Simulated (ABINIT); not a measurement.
# A worked fit of the energy against the cutoff, with one run withheld: BN (R3m, 2 atoms in the cell)

```xyz
2
Lattice="0.0000 1.7985 1.7985 1.7985 0.0000 1.7985 1.7985 1.7985 0.0000" Properties=species:S:1:pos:R:3 pbc="T T T"
B      0.0289     0.0289     0.0289
N      0.8992     0.8992     0.8992
```

Level of theory: PBE, PAW (JTH v2.0 PBE PAW) (plane waves; ABINIT).

Base settings: pseudos = [B.GGA_PBE-JTH.xml, N.GGA_PBE-JTH.xml]; ecut = 26 Ha; pawecutdg = 52 Ha; pawxcdev = 0; occopt = 3; tsmear = 0.02 eV; ngkpt = 4 4 4; nshiftk = 1; shiftk = 0 0 0; potentials = JTH v2.0 PBE PAW.

The last step of the ladder, which sets the zero, is ecut = 62 Ha.

The starting cell has typed, rounded lattice constants, without a prior relaxation at this level. Its lattice was rescaled by up to half a per cent. One atom was moved a little off its site on purpose. Forces in the cell shown exceed 1 eV/Å. A gap is left out here, as mesh or smearing make it unsure.

An empirical form for the window shown: the miss falls exponentially with the largest wave vector, which goes as √cutoff: ln(ΔF) = a + b·√cutoff.

| ecut | √cutoff (√Ha) | F less the last step's (meV/atom) | ln of it |
|---|---|---|---|
| 14 Ha | 3.742 | 516.15 | 6.246 |
| 16 Ha | 4.000 | ? | ? |
| 18 Ha | 4.243 | 109.72 | 4.698 |
| 21 Ha | 4.583 | 31.27 | 3.443 |
| 23 Ha | 4.796 | 14.94 | 2.704 |

Problem. Fit the line to the 4 rows given and predict the withheld one.

Solution. Means: x̄ = 4.3410, ȳ = 4.2728. Σ(x − x̄)(y − ȳ) = -2.138 and Σ(x − x̄)² = 0.6340, so b = -3.373 and a = ȳ − b·x̄ = 18.915; ΔF halves for each 0.21 in √cutoff. The largest residual of the fitted rows is 0.095. At x = 4.000 the line gives 5.423, that is 227 meV/atom. The run gave 239.56 meV/atom, a miss of 12.56 meV/atom (5 %). The table is a window of a longer ladder. The rows were chosen because the form fits them, the withheld one included, so this shows the method and is no test of the form.

Left out of this page: 10 runs of the series outside the window shown, repeating another row's setting, or not comparable.
